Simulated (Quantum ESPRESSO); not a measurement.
## Several settings converged on KF (I4mm, 2 atoms in the cell)

```xyz
2
Lattice="0.0000 2.6884 2.6884 2.6884 0.0000 2.6884 2.6884 2.6884 0.0000" Properties=species:S:1:pos:R:3 pbc="T T T"
K      0.0000     0.0000     0.0500
F      2.6884     2.6884     2.6884
```

Base method: PBE, PseudoDojo standard norm-conserving (PBE) pseudopotentials (plane waves; Quantum ESPRESSO 7.5).

Base settings: ecutwfc = 85 Ry; occupations = smearing; smearing = fermi-dirac; degauss = 0.0036749 Ry; potentials = {K: K.upf, F: F.upf}; K_POINTS = automatic 3 3 3 0 0 0; conv_thr = 1e-10 Ry; mixing_beta = 0.4.

The count of work is k-points × plane waves × bands × iterations; it is no time. 

**The cutoff for other potential files**

Level: DFT, PBE, plane waves, SSSP 1.1.2 efficiency (PBE) pseudopotentials.

In this ladder: pseudopotentials = {K: K.pbe-spn-kjpaw_psl.1.0.0.UPF, F: f_pbe_v1.4.uspp.F.UPF}. Moved along: ecutrho.

The second cell is the first with its lattice scaled by 0.98.

The mesh stays at the base's, so the ladder's end is converged at best in this setting alone.

Only quantities that move along the ladder and can be compared are tabulated; the gap is left out on so coarse a mesh.

| ecutwfc | free energy less the last step's (meV/atom) | energy of the compressed cell less the first (meV/atom) | pressure (GPa) | largest difference of a force vector from the last step's (eV/Å) | count of work / last |
|---|---|---|---|---|---|
| 22 Ry | 1611.18 | 19.60 | -55.54 | 0.052 | 0.10 |
| 28 Ry | 273.10 | 4.30 | -12.34 | 0.008 | 0.15 |
| 35 Ry | 33.10 | 12.60 | -0.76 | 0.000 | 0.21 |
| 42 Ry | 11.27 | 13.33 | 0.55 | 0.000 | 0.28 |
| 50 Ry | 5.15 | 13.37 | 0.64 | 0.000 | 0.35 |
| 60 Ry | 2.22 | 13.33 | 0.76 | 0.000 | 0.42 |
| 75 Ry | 1.32 | 13.35 | 0.75 | 0.000 | 0.65 |
| 100 Ry | 0.00 | 13.31 | 0.79 | 0.000 | 1.0 |

Coarsest ecutwfc that holds the energy of the compressed cell less the first within 0.2 meV/atom of the last step, with all finer ones: 42 Ry, at 0.28 of the last step's count of work; the step before is off by 0.71 meV/atom.

Coarsest ecutwfc that holds the forces within 0.02 eV/Å of the last step, with all finer ones: 28 Ry, at 0.15 of the last step's count of work; the step before is off by 0.052 eV/Å.

Coarsest ecutwfc that holds the free energy within 2 meV/atom: not settled: the last two steps still differ by 1.3 meV/atom, over half the tolerance, so the ladder does not show it.

At the lowest cutoff the pressure lies 56.3 GPa under the last step's, the usual sign of Pulay stress in an incomplete plane-wave basis.

**The density cutoff**

The second cell is the first with its lattice scaled by 0.98.

The mesh stays at the base's, so the ladder's end is converged at best in this setting alone.

Only quantities that move along the ladder and can be compared are tabulated; the gap is left out on so coarse a mesh.

| ecutrho | free energy less the last step's (meV/atom) | energy of the compressed cell less the first (meV/atom) | pressure (GPa) |
|---|---|---|---|
| 170 Ry | -20.41 | 14.40 | 1.87 |
| 255 Ry | -0.04 | 12.69 | 0.71 |
| 340 Ry | 0.00 | 12.69 | 0.71 |
| 425 Ry | 0.00 | 12.69 | 0.71 |
| 510 Ry | 0.00 | 12.69 | 0.71 |
| 680 Ry | 0.00 | 12.69 | 0.71 |
| 850 Ry | 0.00 | 12.69 | 0.71 |
| 1020 Ry | 0.00 | 12.69 | 0.71 |
| 1360 Ry | 0.00 | 12.69 | 0.71 |

Coarsest ecutrho that holds the energy of the compressed cell less the first within 1 meV/atom of the last step, with all finer ones: 255 Ry; the step before is off by 1.7 meV/atom.

Coarsest ecutrho that holds the pressure within 0.05 GPa of the last step, with all finer ones: 255 Ry; the step before is off by 1.2 GPa.

Coarsest ecutrho that holds the free energy within 2 meV/atom of the last step, with all finer ones: 255 Ry; the step before is off by 20 meV/atom.

On the base run: the starting cell has typed, rounded lattice constants, without a prior relaxation at this level. Its lattice was rescaled by up to half a per cent. One atom was moved a little off its site on purpose.
